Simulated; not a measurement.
Response to strain in TaN

Base system: TaN (space group P-6m2, No. 187; a = 2.950 Å, c = 2.898 Å). Axes: x lies along a and z along c of the hexagonal cell.

Strains are applied to the cell and any free atomic positions relax; under biaxial strain the out-of-plane vector relaxes too; under stress the whole cell relaxes.

The values are results of an electronic-structure code, PBE, PAW, cutoff 420 eV, no spin-orbit coupling, earlier PAW set, not measurements.

Notes on the quantities. energy relative to the base: free energy F; pressure: mean of the normal stresses, compression positive.

```tsv
change	volume per atom	energy relative to the base	pressure	space group
base	10.92 Å³	0 meV/atom	0.0 GPa	P-6m2 (No. 187)
biaxial strain −0.69 %, plane normal [001], relaxed out of plane	10.80 Å³	–	…	P-6m2 (No. 187)
biaxial strain +0.85 %, plane normal [001], relaxed out of plane	…	–	-4.3 GPa	P-6m2 (No. 187)
isotropic strain −2.67 %	10.07 Å³	+81 meV/atom	32.7 GPa	P-6m2 (No. 187)
isotropic strain +4.89 %	12.60 Å³	+0.211 eV/atom	-35.3 GPa	P-6m2 (No. 187)
uniaxial strain ε_xx = −1.84 %	10.72 Å³	+7.6 meV/atom	6.4 GPa	Amm2 (No. 38)
uniaxial strain ε_zz = +3.29 %	11.28 Å³	+28 meV/atom	-10.7 GPa	P-6m2 (No. 187)
uniaxial stress, 1 GPa tension along x	10.93 Å³	+0.1 meV/atom	–	Amm2 (No. 38)
uniaxial stress, 5 GPa tension along z	10.97 Å³	+1.2 meV/atom	–	P-6m2 (No. 187)
tensor shear ε_xy = +0.30 %	10.92 Å³	+0.3 meV/atom	0.0 GPa	Pm (No. 6)
```

Question: Some entries are withheld; estimate them.

Answer: 
- biaxial strain −0.69 %, plane normal [001], relaxed out of plane, pressure: 3.7 GPa
- biaxial strain +0.85 %, plane normal [001], relaxed out of plane, volume per atom: 11.07 Å³

The mesh was chosen for an insulator and is coarse for the gapless case. Stability under load was not tested beyond the relaxation. The final runs are not spin-polarised. This is not the structure that TaN has at room temperature and ambient pressure.
